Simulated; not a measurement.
The reference is Li₂S in the anti-fluorite structure (space group Fm-3m, No. 225; a = 5.6549 Å). Axes: x, y, z lie along the cube axes.

Computed with PBEsol (PAW, spin-orbit coupling left out).

One thing is altered: uniaxial strain ε_zz = −2.50 %, all other strain components held at zero; the atoms relax in the strained cell.

**Question.** Predict the stress tensor and what it implies for the stiffness.

**Answer.** Stress of the strained cell less that of the base (GPa, compression positive):
```
   0.56    0.00    0.00
   0.00    0.56    0.00
   0.00    0.00    2.22
```

Then −Δσ_ii/ε with ε = -0.0250 gives secant stiffness values (nonlinear terms included at this strain): C33 ≈ 89 GPa, C13 ≈ 22 GPa and C23 ≈ 22 GPa.

Stability against distortions was not tested.
